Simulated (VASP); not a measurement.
# MgTe: band gap against strain

MgTe (wurtzite, P6_3mc, 33.419 Å³/atom and stress up to 0.02 GPa in the relaxed cell, c along z) under a strain ε along c (axis z), the other axes held. PBEsol in VASP (plane waves, PAW), 480 eV, 12×12×4 Γ-centred mesh, Gaussian smearing 0.05 eV; ions are relaxed, or left where forces stay under 0.02 eV/Å, within the symmetry of each cell. Gaps are the smallest on the run's k-mesh, which can miss an edge that lies off it, without spin-orbit coupling; in all rows the valence edge lies at Γ and the conduction edge at Γ.

Here s stands for strain and Eg for gap.

```
strain (%)  gap (eV)
----------  --------
0.00           2.387
0.50           2.369
1.00           2.334
1.50           2.297
3.00               ?
```

Taking a straight line for Eg over the 4 complete rows: Means: s 0.75000, Eg 2.3468. About the means, the sum of products is -0.076250 and the sum of squares of s is 1.2500; the slope is their ratio. Least squares gives Eg = 2.3925 - 0.06100·s. Residuals (row less fit): -0.0055, 0.0070, 0.0025, -0.0040; standard error 0.0071 (degrees of freedom: 2). Over these rows the gap moves by -6.1 ± 0.6 eV per unit strain.

### Question
Estimate the missing Eg (s = 3.00); what did the run itself give?

### Answer
Eg = 2.3925 - 0.06100 × 3.0 = 2.2095 eV. The calculation gives 2.190 eV, 0.0195 eV below the prediction (9.9 % of the range of Eg in the table). The row lies outside the fitted rows, so this is an extrapolation. From the scatter of the fitted rows alone, a prediction at this place has a standard error of 0.0164 eV, so the miss is 1.2 times that.

A polynomial of degree 2 through the 6 other runs of the series gives 2.181 there. Spin-orbit coupling is left out, which can shift this property for MgTe. Rows are the converged runs of the series near zero and its far end, less any whose ions stayed unrelaxed beside relaxed ones. The fitted rows don't lie on one straight line: the gap falls about half as fast over the first step as over the next two, so the fitted slope is too shallow for the larger strains. Such a bend can come from a change of the topmost valence state at Γ or from small leftover forces on the ions; the gaps alone don't tell which.
